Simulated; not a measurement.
**Response to strain in Zr**

The parent structure is Zr in the hcp (Mg type) structure (space group P6_3/mmc, No. 194; relaxed with 0.1 eV smearing).

```
Zr
1.0
    3.23075     0.00000     0.00000
   -1.61538     2.79791     0.00000
    0.00000     0.00000     5.17925
Zr
2
Direct
  0.33333   0.66667   0.75000
  0.66667   0.33333   0.25000
```

Cartesian axes are those of the cell as printed.

Strains are applied to the cell and any free atomic positions relax; under biaxial strain the out-of-plane vector relaxes too.

Computed with PBE, PAW, 420 eV (spin-orbit coupling left out), earlier PAW set.

Notes on the quantities. pressure: mean of the normal stresses, compression positive.

```tsv
case	shortest interatomic distance	pressure
base	6.031 bohr	0.0 GPa
biaxial strain +2.16 %, plane normal [001], relaxed out of plane	?	?
biaxial strain +4.16 %, plane normal [001], relaxed out of plane	5.994 bohr	-3.8 GPa
uniaxial strain ε_xx = +3.56 %	6.050 bohr	-3.0 GPa
uniaxial strain ε_zz = −0.77 %	6.000 bohr	0.8 GPa
tensor shear ε_xy = −3.73 %	5.909 bohr	0.0 GPa
```

Task: Complete the table.

Result: 
- biaxial strain +2.16 %, plane normal [001], relaxed out of plane, shortest interatomic distance: 6.010 bohr
- biaxial strain +2.16 %, plane normal [001], relaxed out of plane, pressure: -2.1 GPa

Whether these cells are dynamically stable was not tested. All final runs are without spin polarisation.
